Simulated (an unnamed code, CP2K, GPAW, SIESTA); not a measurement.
**Code comparison for CaZn₂P₂ (P-3m1, 5 atoms in the cell)**

Band-structure calculation.

```yaml
crystal:
  lattice:
    - [4.01543, 0.00000, 0.00000]
    - [-2.00772, 3.47746, 0.00000]
    - [0.00000, 0.00000, 6.81288]
  atoms:
    - { symbol: Ca, position: [0.00000, 0.00000, 0.00000] }
    - { symbol: Zn, position: [0.33333, 0.66667, 0.63328] }
    - { symbol: Zn, position: [0.66667, 0.33333, 0.36672] }
    - { symbol: P, position: [0.66667, 0.33333, 0.73625] }
    - { symbol: P, position: [0.33333, 0.66667, 0.26375] }
```

Shared settings, as the unnamed code writes them: kpoints.mp_grid.grid = 8 8 4; scf.occupations.method = fermi_dirac; scf.occupations.width = 0.0037 Ry. Potentials and cutoffs stand in the table.

```json
[
 {"code": "SIESTA", "model": "LDA PW92, numerical atomic orbitals DZP, PseudoDojo LDA standard norm-conserving potentials (rewritten from UPF to PSML)", "gap along the path (eV)": "1.12", "smallest direct gap (eV)": "1.12", "cutoff": "grid 350 Ry"},
 {"code": "unnamed code", "model": "LDA (PW92), default PAW files made with PBE", "gap along the path (eV)": "0.70", "smallest direct gap (eV)": "0.87", "cutoff": "30.9 Ry"},
 {"code": "CP2K", "model": "LDA (Pade form), GPW, DZVP-MOLOPT-SR-GTH basis, GTH-PADE potentials (GTH_POTENTIALS)", "gap along the path (eV)": "0.71", "smallest direct gap (eV)": "0.88", "cutoff": "grid 600 Ry"},
 {"code": "GPAW", "model": "LDA (Perdew-Wang 92), GPAW PAW datasets LDA (gpaw-data 1.0.1)", "gap along the path (eV)": "0.71", "smallest direct gap (eV)": "0.88", "cutoff": "800 eV"}
]
```

The spread over the programs that give each value: gap along the path within 0.42 eV; smallest direct gap within 0.25 eV.

SIESTA and CP2K use small atom-centred bases, whose incompleteness enters pressures, forces and empty levels differently from a plane-wave cutoff.

In the gap along the path, SIESTA stands apart from the plane-wave programs.

The starting cell comes from a database of computed structures (which also holds hypothetical and non-ambient phases and stackings), without a prior relaxation at this level.

Left out of this page: Quantum ESPRESSO (not drawn, or without a comparable value); FLEUR (with a known weakness of the program).

Keys are those of the unnamed code.
